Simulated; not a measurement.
Cell and atoms of amorphous C173H4 on silicon (001): Atoms 1 to 72 are the crystal's; the lateral cell is the crystal's, and c was relaxed.

```
CELL_PARAMETERS angstrom
     10.94000     0.00000     0.00000
      0.00000    10.94000     0.00000
      0.00000     0.00000    25.32368
ATOMIC_POSITIONS crystal
  Si 0.00619 0.97985 0.01944
  Si 0.25215 0.30562 0.00409
  Si 0.93093 0.58778 0.02207
  Si 0.18931 0.79861 0.01870
  Si 0.48223 0.00814 0.00767
  Si 0.65875 0.34153 0.04207
  Si 0.28899 0.57871 0.02552
  Si 0.73405 0.69686 0.00615
  Si 0.09594 0.13102 0.06704
  Si 0.34673 0.37181 0.07859
  Si 0.09714 0.65006 0.08030
  Si 0.39366 0.85194 0.05738
  Si 0.60216 0.13804 0.06450
  Si 0.86016 0.40270 0.06446
  Si 0.61672 0.60694 0.07454
  Si 0.85899 0.88394 0.07108
  Si 0.98599 0.26980 0.11868
  Si 0.24362 0.99811 0.11270
  Si 0.97397 0.76782 0.13273
  Si 0.23319 0.51488 0.12721
  Si 0.48508 0.24787 0.12694
  Si 0.73930 0.02036 0.12011
  Si 0.50056 0.74663 0.12289
  Si 0.74870 0.50429 0.13106
  Si 0.11531 0.37688 0.17900
  Si 0.36251 0.11452 0.17589
  Si 0.12125 0.88715 0.17537
  Si 0.37269 0.62947 0.17803
  Si 0.61684 0.37499 0.17926
  Si 0.86935 0.13826 0.17458
  Si 0.62447 0.87875 0.17447
  Si 0.87158 0.62541 0.18454
  Si 0.99573 0.00959 0.22863
  Si 0.24620 0.24679 0.23088
  Si 0.99522 0.49696 0.23653
  Si 0.24419 0.75087 0.22877
  Si 0.49390 0.99447 0.22980
  Si 0.74525 0.25205 0.23200
  Si 0.49604 0.50201 0.23428
  Si 0.74297 0.75043 0.23242
  Si 0.12118 0.12568 0.28487
  Si 0.37660 0.36849 0.28723
  Si 0.13269 0.61939 0.28483
  Si 0.37222 0.86577 0.28391
  Si 0.62532 0.11851 0.28239
  Si 0.86550 0.37400 0.28972
  Si 0.62748 0.62327 0.28958
  Si 0.87678 0.87206 0.28106
  Si 0.99801 0.24811 0.33917
  Si 0.24520 0.98942 0.33563
  Si 0.00677 0.74781 0.33395
  Si 0.25538 0.49722 0.34318
  Si 0.51240 0.24402 0.33983
  Si 0.75379 0.99376 0.33527
  Si 0.50357 0.75081 0.34113
  Si 0.74717 0.49575 0.34923
  Si 0.14014 0.35227 0.39290
  Si 0.39627 0.09277 0.38366
  Si 0.12306 0.86394 0.39186
  Si 0.39182 0.61811 0.39570
  Si 0.64510 0.33844 0.40571
  Si 0.89144 0.10166 0.38785
  Si 0.63104 0.87883 0.39385
  Si 0.90374 0.61638 0.39051
  Si 0.00525 0.98339 0.45474
  Si 0.24575 0.19133 0.42844
  Si 0.99558 0.52583 0.46672
  Si 0.26047 0.74247 0.44487
  Si 0.51535 0.00942 0.45189
  Si 0.75972 0.18386 0.44986
  Si 0.45975 0.52756 0.47792
  Si 0.76027 0.73548 0.43202
  C  0.15274 0.17364 0.99575
  C  0.00516 0.68281 0.73101
  C  0.36887 0.33366 0.72852
  C  0.43123 0.91999 0.50375
  C  0.30744 0.87424 0.49338
  C  0.42098 0.46550 0.01693
  C  0.76861 0.15114 0.69661
  C  0.21466 0.71163 0.65187
  C  0.75053 0.41048 0.89288
  C  0.05328 0.13786 0.73015
  C  0.91077 0.11231 0.92634
  C  0.27858 0.34880 0.63677
  C  0.38514 0.06983 0.76222
  C  0.20221 0.93182 0.61036
  C  0.45032 0.38638 0.81234
  C  0.04690 0.26029 0.70458
  C  0.65735 0.64733 0.94256
  C  0.33793 0.57406 0.52931
  C  0.34094 0.69558 0.65804
  C  0.69606 0.11172 0.90064
  C  0.41437 0.75007 0.82501
  C  0.63670 0.87538 0.74598
  C  0.48008 0.06161 0.64356
  C  0.07407 0.88415 0.51129
  C  0.25640 0.89514 0.75403
  C  0.40331 0.73930 0.60980
  C  0.93970 0.49903 0.88404
  C  0.04860 0.61129 0.96364
  C  0.51448 0.86737 0.54933
  C  0.37605 0.23358 0.96571
  C  0.90345 0.64145 0.76393
  C  0.02656 0.26953 0.64956
  C  0.59539 0.63255 0.79877
  C  0.56687 0.60524 0.74631
  C  0.79673 0.34778 0.57843
  C  0.14147 0.83103 0.83007
  C  0.88779 0.37668 0.53993
  C  0.43869 0.42588 0.75701
  C  0.57294 0.95345 0.95216
  C  0.73252 0.55859 0.57248
  C  0.40656 0.67573 0.55990
  C  0.12275 0.51883 0.83220
  C  0.13392 0.74783 0.87030
  C  0.08612 0.29513 0.50277
  C  0.75080 0.02433 0.69872
  C  0.07509 0.37600 0.45939
  C  0.99119 0.49163 0.82751
  C  0.58211 0.84659 0.92415
  C  0.67841 0.84259 0.65304
  C  0.70543 0.69653 0.80798
  C  0.54177 0.28313 0.46659
  C  0.97330 0.88675 0.76282
  C  0.44785 0.86111 0.79860
  C  0.89481 0.02568 0.96717
  C  0.00221 0.30804 0.54638
  C  0.20212 0.91299 0.51858
  C  0.86743 0.88407 0.54189
  C  0.75804 0.93228 0.74211
  C  0.68532 0.97454 0.65660
  C  0.82046 0.10526 0.51390
  C  0.76154 0.86591 0.00971
  C  0.07921 0.20619 0.94926
  C  0.41595 0.44764 0.95762
  C  0.14867 0.52608 0.98361
  C  0.69029 0.45904 0.65227
  C  0.50615 0.73255 0.53137
  C  0.10742 0.60315 0.51487
  C  0.01108 0.98858 0.79722
  C  0.26938 0.13708 0.74735
  C  0.17928 0.34740 0.77830
  C  0.54900 0.72707 0.94228
  C  0.15271 0.80085 0.61610
  C  0.63099 0.38511 0.91324
  C  0.55395 0.17718 0.81494
  C  0.17081 0.07717 0.72497
  C  0.76835 0.56296 0.51893
  C  0.45133 0.22748 0.71332
  C  0.71485 0.77586 0.60784
  C  0.06023 0.74663 0.58451
  C  0.26497 0.52101 0.69108
  C  0.80237 0.52583 0.88913
  C  0.63550 0.78946 0.70014
  C  0.07723 0.35743 0.73976
  C  0.97371 0.10430 0.77095
  C  0.61935 0.08404 0.85001
  C  0.53515 0.31952 0.89571
  C  0.36615 0.33717 0.53525
  C  0.76754 0.23056 0.59947
  C  0.81528 0.72594 0.77724
  C  0.35660 0.72537 0.00229
  C  0.51905 0.29080 0.83798
  C  0.04164 0.12070 0.90981
  C  0.27021 0.26434 0.76243
  C  0.14339 0.92745 0.93060
  C  0.10130 0.00846 0.89150
  C  0.68297 0.02457 0.94147
  C  0.28082 0.95673 0.65546
  C  0.05104 0.33315 0.94091
  C  0.02765 0.58287 0.90793
  C  0.29122 0.39460 0.68700
  C  0.73390 0.33644 0.73672
  C  0.11497 0.61730 0.87043
  C  0.05364 0.79949 0.74532
  C  0.46088 0.53954 0.73156
  C  0.02113 0.27268 0.60030
  C  0.57373 0.89937 0.79037
  C  0.21363 0.00164 0.56330
  C  0.86366 0.47860 0.50689
  C  0.99357 0.83117 0.54682
  C  0.02235 0.47843 0.73508
  C  0.62592 0.95760 0.83867
  C  0.48012 0.64620 0.83474
  C  0.44962 0.85746 0.60380
  C  0.42803 0.18142 0.66153
  C  0.41135 0.55298 0.86966
  C  0.70183 0.64976 0.61046
  C  0.64151 0.93006 0.55145
  C  0.57371 0.65198 0.50066
  C  0.23352 0.44055 0.59772
  C  0.17599 0.18202 0.49805
  C  0.70894 0.35150 0.68222
  C  0.73252 0.23421 0.65451
  C  0.41192 0.95508 0.63926
  C  0.54440 0.46671 0.04254
  C  0.36954 0.59153 0.69484
  C  0.11978 0.80088 0.92160
  C  0.35953 0.10334 0.97665
  C  0.95315 0.36990 0.90737
  C  0.30929 0.44757 0.55362
  C  0.86788 0.17509 0.78341
  C  0.73353 0.64309 0.89774
  C  0.70275 0.65022 0.48613
  C  0.34909 0.45847 0.83524
  C  0.14015 0.40591 0.97098
  C  0.94068 0.51415 0.77698
  C  0.87015 0.99148 0.50522
  C  0.65618 0.85310 0.87594
  C  0.32835 0.21944 0.56593
  C  0.63023 0.66031 0.70264
  C  0.75733 0.12887 0.56388
  C  0.77832 0.97450 0.97500
  C  0.73571 0.44757 0.59947
  C  0.43739 0.32167 0.93708
  C  0.48641 0.14921 0.76220
  C  0.22546 0.62394 0.49809
  C  0.14889 0.53926 0.60964
  C  0.41311 0.55615 0.92728
  C  0.81136 0.18333 0.90495
  C  0.23924 0.07111 0.98903
  C  0.22253 0.45021 0.81320
  C  0.75168 0.85364 0.56174
  C  0.43349 0.68132 0.95857
  C  0.36436 0.94552 0.77914
  C  0.12173 0.10231 0.45610
  C  0.79263 0.22196 0.74383
  C  0.34878 0.24220 0.62370
  C  0.84599 0.85697 0.76185
  C  0.45447 0.35596 0.49325
  C  0.09040 0.61436 0.57280
  C  0.17186 0.81715 0.77338
  C  0.09424 0.73620 0.96640
  C  0.71134 0.74254 0.86122
  C  0.65896 0.05175 0.57256
  C  0.60491 0.05087 0.62428
  C  0.24550 0.13229 0.54613
  C  0.66848 0.58919 0.65921
  C  0.83894 0.30966 0.89707
  C  0.05785 0.58153 0.70564
  C  0.08497 0.95386 0.83977
  C  0.22687 0.96194 0.70536
  C  0.17146 0.95468 0.98640
  C  0.58821 0.16287 0.46358
  C  0.15924 0.58772 0.66640
  H  0.85538 0.20132 0.82433
  H  0.72706 0.40763 0.76641
  H  0.32530 0.75284 0.84355
  H  0.62182 0.42383 0.95306
```

The numbers are results of PBE, scalar-relativistic without spin-orbit coupling (plane waves to 420 eV, PAW), not measurements.

The film was packed at random, melted and quenched on the CHGNet potential while the crystal's atoms were held, annealed with the faces free, and all was then relaxed with DFT. The hot cell started wider than the set density and was brought back towards it in steps. It is the lowest in DFT energy of 8 quenches. It is a model cell: composition and starting density were chosen by hand. No dispersion term was used.

Cut-offs for bonds: Si-Si 2.74 Å, Si-C 2.24 Å, Si-H 1.70 Å, C-C 1.76 Å, C-H 1.28 Å, H-H 0.90 Å.

Which bonds join crystal and film, and how many per nm² of interface (two interfaces a cell)?

Si-C: 42 (17.5 per nm²).

Give the coordination and bond lengths of the film's atoms.


```yaml
Mean coordination of C: 3.05 (2 with 2, 160 with 3, 11 with 4)
Mean coordination of H: 1.00 (4 with 1)
Mean C-C bond: 1.453 Å (spread 0.054 Å, 241 counted)
Mean C-H bond: 1.087 Å (spread 0.006 Å, 4 counted)
Bond angle at C: mean 118.1°, spread 10.9°
```
